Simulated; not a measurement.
The (210) surface of rock-salt HfC in its 1x1 cell (cut with top plane C + Hf, bottom plane C + Hf), outermost plane spacing 1.04 Å in the ideal cut

These are PBE (plane waves to 420 eV, PAW) values and carry that method's errors.

Set-up: 22 atoms, C11Hf11, 10.4 Å thick at the start (thin: gaps and levels are the slab's own); mesh 9x7x1; 0.1 eV smearing; dipole correction on; all atoms relaxed; held to the part of the start's symmetry that mesh and held atoms allow; no spin, no spin-orbit, no U.

```json
{
  "surface energy (mean of both faces)": "2.68 J/m^2",
  "surface_energy_before_relaxation": "3.11 J/m²",
  "work_function_of_the_top_face": "3.73 eV",
  "energy_released_by_relaxation": "1.33 eV",
  "cost": "about 23 core-minutes (a rough figure)"
}
```
